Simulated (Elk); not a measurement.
A self-consistent single point of Ta2N (P-3m1, 3 atoms in the cell) with Elk.

Level of theory: PBE, all-electron FP-LAPW, Elk's shipped species files, default APW+lo basis in Elk.

The change in words: lattice scaled by 0.98. Reference geometry:
```xyz
3
Lattice="3.1129 0.0000 0.0000 -1.5564 2.6958 0.0000 0.0000 0.0000 4.8698" Properties=species:S:1:pos:R:3 pbc="T T T"
Ta     1.5564     0.8986     3.6294
Ta     0.0000     1.7972     1.2404
N      0.0000     0.0000     0.0000
```

Reference input (self-consistent single point, DFT, PBE, all-electron FP-LAPW, Elk's shipped species files, default APW+lo basis): xctype = 20; swidth = 0.00499791 Ha; ngridk = 10 10 6; rmtscf = 0.84; maxscl = 100. This run's input differs from it in these lines:

```diff
@@ -19,5 +19,5 @@
 avec
-    3.1128600933   -0.0000000216    0.0000000000
-   -1.5564300279    2.6958159300    0.0000000000
-    0.0000000000    0.0000000000    4.8698400000
+    3.0506031762   -0.0000002909    0.0000000000
+   -1.5253013362    2.6418999929    0.0000000000
+    0.0000000000    0.0000000000    4.7724430000
```

Output (repeated stretches shortened):

```
│ Self-consistent loop started │
│ Loop number : 1 │
 total energy                :     -31297.5735488
│ Loop number : 2 │
 total energy                :     -31298.3545554
RMS change in Kohn-Sham potential (target) :    1.395000267     (  0.1000000000E-05)
Absolute change in total energy (target)   :   0.7810065788     (  0.1000000000E-03)
│ Loop number : 3 │
 total energy                :     -31297.8734150
RMS change in Kohn-Sham potential (target) :    1.373957561     (  0.1000000000E-05)
Absolute change in total energy (target)   :   0.2858887317     (  0.1000000000E-03)
│ Loop number : 4 │
   [... lines left out ...]
Absolute change in total energy (target)   :   0.3204258974E-03 (  0.1000000000E-03)
│ Loop number : 15 │
 total energy                :     -31307.3043935
RMS change in Kohn-Sham potential (target) :   0.7941008874E-06 (  0.1000000000E-05)
Absolute change in total energy (target)   :   0.1382875744E-03 (  0.1000000000E-03)
│ Loop number : 16 │
 total energy                :     -31307.3043837
RMS change in Kohn-Sham potential (target) :   0.1202303747E-06 (  0.1000000000E-05)
Absolute change in total energy (target)   :   0.4433991126E-04 (  0.1000000000E-03)
Convergence targets achieved

│ Loop number : 17 │

Energies :
 Fermi                       :     0.557695567995
 total energy                :     -31307.3043836

Density of states at Fermi energy :    33.19054175
 (states/Hartree/unit cell)

Estimated indirect band gap :   0.9647582480E-03
 from k-point      2 to k-point     30
Estimated direct band gap   :   0.2755872582E-02
 at k-point      2

Charges :
 core                        :    94.00000000
 valence                     :    59.00000000
 interstitial                :    6.321818228
 muffin-tins (core leakage)
  species :    1 (Ta)
   atom    1                 :    70.46739433     (  0.5981125064E-05)
   atom    2                 :    70.46739433     (  0.5981125064E-05)
  species :    2 (N)
   atom    1                 :    5.743393106     (  0.3815128135E-05)
 total in muffin-tins        :    146.6781818
 total calculated charge     :    152.9916571
 total charge                :    153.0000000
 error                       :   0.8342943665E-02

│ Self-consistent loop stopped │
```

The run converged in 17 iterations. The count includes the last loop, which Elk runs after its targets are met. Against the reference run the free energy rises by 53.6 meV/atom. Much of this rise comes from the unconverged basis, which at the same cutoff shrinks from 246 to 239 functions in the smaller cell, so it isn't the pure elastic cost of the compression.

The starting cell comes from a database of computed structures (which also holds hypothetical and non-ambient phases and stackings), without a prior relaxation at this level. For this run, on top of that: lattice scaled by 0.98. Spin-orbit coupling is off. Spin polarisation is off. Values depend on the basis (sphere radii, cutoffs, local orbitals), which need not be converged. The log's line on a gap gives a spacing of levels on this mesh, which the program prints for metals too.
